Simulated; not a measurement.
For Sc2InC (P6₃/mmc, No. 194, 8 atoms in the cell; start mp-20175), LDA (plane waves, PAW) gives:

```
Property                    Value
-------------------  ------------
lattice parameter a       3.278 Å
c axis length            15.023 Å
bulk modulus B0          96.3 GPa
cohesive energy      6.07 eV/atom
```

What does r²SCAN (plane waves, PAW) give for the same quantities?


- lattice constant a: 3.346 Å (rises by 2.1 %)
- lattice parameter c: 15.309 Å (goes up by 1.9 %)
- bulk modulus: 90.0 GPa (shrinks by 6.5 %)
- cohesive energy: 5.20 eV/atom (drops by 0.87 eV/atom)

Changes are worked out from the printed values.

Unless a cell is named, each level is at its own relaxed cell (LDA 17.47, r²SCAN 18.55 Å³/atom).

Levels without +SOC leave out spin–orbit coupling, which shifts energies and cells of such heavy elements.

Caveats: the LDA cohesive energy is taken against a Sc atom started with a moment of 3 μB, whereas the real atom's ground state (3d¹4s²) has one unpaired electron, so part of the change in cohesive energy can come from the atom's state; the bulk modulus is −V dP/dV from two relaxed cells at ±2 % in volume (LDA, r²SCAN); the relaxation could not lower the start's symmetry, so the cell can be a saddle point above a distorted one (LDA, r²SCAN). The program's density-functional and Hartree–Fock values are scalar-relativistic unless marked +SOC, with PAW data made under PBE.

A start named mp-… is a Materials Project structure, which need not be a measured phase.
